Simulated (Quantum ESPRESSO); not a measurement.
# A self-consistent single point of TiFeH2 (Pmc2_1, 8 atoms in the cell) with Quantum ESPRESSO

Method of the run: LDA (PZ), GBRV 1.5 ultrasoft (LDA) pseudopotentials (plane waves; Quantum ESPRESSO 7.5).

Input as run:

```fortran
&control
  calculation = 'scf',
  prefix = 'tifeh2',
  outdir = './tmp',
  pseudo_dir = './',
  tprnfor = .true.,
  tstress = .true.,
/
&system
  ibrav = 0,
  nat = 8,
  ntyp = 3,
  ecutwfc = 50,
  ecutrho = 400,
  occupations = 'smearing',
  smearing = 'gauss',
  degauss = 0.0073499,
/
&electrons
  conv_thr = 1.0d-9,
  mixing_beta = 0.7,
/
ATOMIC_SPECIES
Ti    47.8670  ti_lda_v1.4.uspp.F.UPF
Fe    55.8450  fe_lda_v1.5.uspp.F.UPF
H      1.0080  h_lda_v1.4.uspp.F.UPF
CELL_PARAMETERS bohr
   5.30655883     0.00000000     0.00000000
   0.00000000     8.95339199     0.00000000
   0.00000000     0.00000000     8.60678031
ATOMIC_POSITIONS crystal
Ti    0.50000000    0.29982000    0.28994000
Ti    0.50000000    0.70018000    0.78994000
Fe    0.00000000    0.18703000    0.78968000
Fe    0.00000000    0.81297000    0.28968000
H     0.50000000    0.93246000    0.44952000
H     0.50000000    0.06754000    0.94952000
H     0.00000000    0.47856000    0.55285000
H     0.00000000    0.52144000    0.05285000
K_POINTS automatic
8 5 5  0 0 0
```

Output, abridged:

```
     Message from routine setup:
     using ibrav=0 with symmetry is DISCOURAGED, use correct ibrav instead
     G-vector sticks info
     --------------------
     sticks:   dense  smooth     PW     G-vecs:    dense   smooth      PW
     Sum        1513     751    227                55179    19537    3259

     bravais-lattice index     =            0
     lattice parameter (alat)  =       5.3066  a.u.
     unit-cell volume          =     408.9228 (a.u.)^3
     number of atoms/cell      =            8
     number of atomic types    =            3
     number of electrons       =        60.00
     number of Kohn-Sham states=           36
     kinetic-energy cutoff     =      50.0000  Ry
     charge density cutoff     =     400.0000  Ry
     scf convergence threshold =      1.0E-09
     mixing beta               =       0.7000
     number of iterations used =            8  plain     mixing
     Exchange-correlation=  SLA  PZ   NOGX NOGC
                           (   1   1   0   0   0   0   0)

     crystal axes: (cart. coord. in units of alat)
               a(1) = (   1.000000   0.000000   0.000000 )
               a(2) = (   0.000000   1.687231   0.000000 )
               a(3) = (   0.000000   0.000000   1.621914 )

     reciprocal axes: (cart. coord. in units 2 pi/alat)
               b(1) = (  1.000000  0.000000  0.000000 )
               b(2) = (  0.000000  0.592687  0.000000 )
               b(3) = (  0.000000  0.000000  0.616556 )

     ./ti_lda_v1.4.uspp.F.UPF
     Pseudo is Ultrasoft + core correction, Zval = 12.0
     Using radial grid of  851 points,  6 beta functions with:
     Q(r) pseudized with  6 coefficients,  rinner =    1.000   1.000   1.000
                                                       1.000   1.000

     ./fe_lda_v1.5.uspp.F.UPF
     Pseudo is Ultrasoft + core correction, Zval = 16.0
     Using radial grid of  861 points,  6 beta functions with:
     Q(r) pseudized with  8 coefficients,  rinner =    1.000   1.000   1.000
                                                       1.000   1.000

     ./h_lda_v1.4.uspp.F.UPF
     Pseudo is Ultrasoft, Zval =  1.0
     Using radial grid of  615 points,  2 beta functions with:
     Q(r) pseudized with  8 coefficients,  rinner =    0.700

     atomic species   valence    mass     pseudopotential
     Ti               12.00    47.86700     Ti( 1.00)
     Fe               16.00    55.84500     Fe( 1.00)
     H                 1.00     1.00800     H ( 1.00)

      4 Sym. Ops. (no inversion) found ( 2 have fractional translation)

   Cartesian axes

     site n.     atom                  positions (alat units)
         1        Ti     tau(   1) = (   0.5000000   0.5058657   0.4702576  )
         2        Ti     tau(   2) = (   0.5000000   1.1813656   1.2812145  )
         3        Fe     tau(   3) = (   0.0000000   0.3155629   1.2807928  )
         4        Fe     tau(   4) = (   0.0000000   1.3716684   0.4698360  )
         5        H      tau(   5) = (   0.5000000   1.5732757   0.7290826  )
         6        H      tau(   6) = (   0.5000000   0.1139556   1.5400395  )
         7        H      tau(   7) = (   0.0000000   0.8074414   0.8966750  )
         8        H      tau(   8) = (   0.0000000   0.8797899   0.0857181  )

     number of k points=    45  Gaussian smearing, width (Ry)=  0.0073
                       cart. coord. in units 2pi/alat
        k(    1) = (   0.0000000   0.0000000   0.0000000), wk =   0.0100000
        k(    2) = (   0.0000000   0.0000000   0.1233111), wk =   0.0200000
        k(    3) = (   0.0000000   0.0000000   0.2466223), wk =   0.0200000
   [... 42 lines left out ...]

     Dense  grid:    55179 G-vectors     FFT dimensions: (  36,  60,  60)

     Smooth grid:    19537 G-vectors     FFT dimensions: (  24,  45,  40)

     Initial potential from superposition of free atoms

     starting charge      55.9999, renormalised to      60.0000

     negative rho (up, down):  1.722E-03 0.000E+00

     Self-consistent Calculation

     iteration #  1     ecut=    50.00 Ry     beta= 0.70
     Davidson diagonalization with overlap
     ethr =  1.00E-02,  avg # of iterations =  3.1

     negative rho (up, down):  1.425E-04 0.000E+00

     total energy              =    -721.54113257 Ry
     estimated scf accuracy    <      29.58186733 Ry

     iteration #  2     ecut=    50.00 Ry     beta= 0.70
     Davidson diagonalization with overlap
     ethr =  1.00E-02,  avg # of iterations =  4.0

     negative rho (up, down):  6.572E-04 0.000E+00

     total energy              =    -741.77270326 Ry
     estimated scf accuracy    <     131.37902448 Ry

     iteration #  3     ecut=    50.00 Ry     beta= 0.70
     Davidson diagonalization with overlap
     ethr =  1.00E-02,  avg # of iterations =  3.4

     negative rho (up, down):  9.193E-04 0.000E+00

     total energy              =    -745.52974310 Ry
     estimated scf accuracy    <      30.37020387 Ry

   [... 24 blocks of this kind left out ...]

     iteration # 28     ecut=    50.00 Ry     beta= 0.70
     Davidson diagonalization with overlap
     ethr =  2.98E-12,  avg # of iterations =  1.9

     negative rho (up, down):  1.078E-03 0.000E+00

     total energy              =    -743.90524554 Ry
     estimated scf accuracy    <          1.5E-09 Ry

     iteration # 29     ecut=    50.00 Ry     beta= 0.70
     Davidson diagonalization with overlap
     ethr =  2.44E-12,  avg # of iterations =  2.2

     negative rho (up, down):  1.078E-03 0.000E+00

     End of self-consistent calculation

          k = 0.0000 0.0000 0.0000 (  2433 PWs)   bands (ev):

   -70.6261 -70.6214 -41.0353 -40.9945 -37.2172 -37.2121 -37.1267 -37.1146
   -36.9776 -36.9753 -17.7629 -17.7425 -17.5827 -17.5487 -17.2962 -17.2646
     4.7279   8.4218   8.5478   9.6624  11.8324  11.9699  12.9043  13.9541
    14.0616  14.2977  14.3272  14.5840  14.6494  14.7380  15.3560  15.5421
    15.8746  17.1355  17.6684  17.7738

          k = 0.0000 0.0000 0.1233 (  2429 PWs)   bands (ev):

   -70.6256 -70.6218 -41.0319 -40.9988 -37.2167 -37.2126 -37.1249 -37.1154
   -36.9771 -36.9751 -17.7590 -17.7392 -17.5843 -17.5602 -17.2934 -17.2678
     5.0354   8.1905   8.5618   9.0920  12.0373  12.5475  12.8700  14.0628
    14.0909  14.2071  14.2653  14.5947  14.7288  14.8351  15.2693  15.3593
    15.9991  16.9904  17.5023  17.7335

   [... 43 blocks of this kind left out ...]

     the Fermi energy is    15.2445 ev

!    total energy              =    -743.90524554 Ry
     estimated scf accuracy    <          6.9E-11 Ry
     smearing contrib. (-TS)   =      -0.00173330 Ry
     internal energy E=F+TS    =    -743.90351223 Ry

     The total energy is F=E-TS. E is the sum of the following terms:
     one-electron contribution =    -339.42770730 Ry
     hartree contribution      =     198.05158344 Ry
     xc contribution           =     -96.41982321 Ry
     ewald contribution        =    -506.10756516 Ry

     convergence has been achieved in  29 iterations

     negative rho (up, down):  1.078E-03 0.000E+00

     Forces acting on atoms (cartesian axes, Ry/au):

     atom    1 type  1   force =     0.00000000   -0.00403874    0.00134479
     atom    2 type  1   force =     0.00000000    0.00403874    0.00134479
     atom    3 type  2   force =     0.00000000    0.00073537    0.00126664
     atom    4 type  2   force =     0.00000000   -0.00073537    0.00126664
     atom    5 type  3   force =     0.00000000   -0.00463915   -0.00304191
     atom    6 type  3   force =     0.00000000    0.00463915   -0.00304191
     atom    7 type  3   force =     0.00000000    0.00172583    0.00043048
     atom    8 type  3   force =     0.00000000   -0.00172583    0.00043048

     Total force =     0.010412     Total SCF correction =     0.000016

     negative rho (up, down):  1.078E-03 0.000E+00
          total   stress  (Ry/bohr**3)                   (kbar)     P=     -118.80
  -0.00082029   0.00000000   0.00000000         -120.67        0.00        0.00
   0.00000000  -0.00081960   0.00000000            0.00     -120.57        0.00
   0.00000000   0.00000000  -0.00078295            0.00        0.00     -115.18

   JOB DONE.
```

The run converged in 29 iterations.

The starting cell comes from a database of computed structures (which also holds hypothetical and non-ambient phases and stackings), without a prior relaxation at this level. Its lattice was rescaled by a random factor within 2.5 % of one. Spin polarisation is off. With a pressure of about -12 GPa the cell is away from its equilibrium volume at this level.

Cost on one core of a shared machine: roughly 2 min.
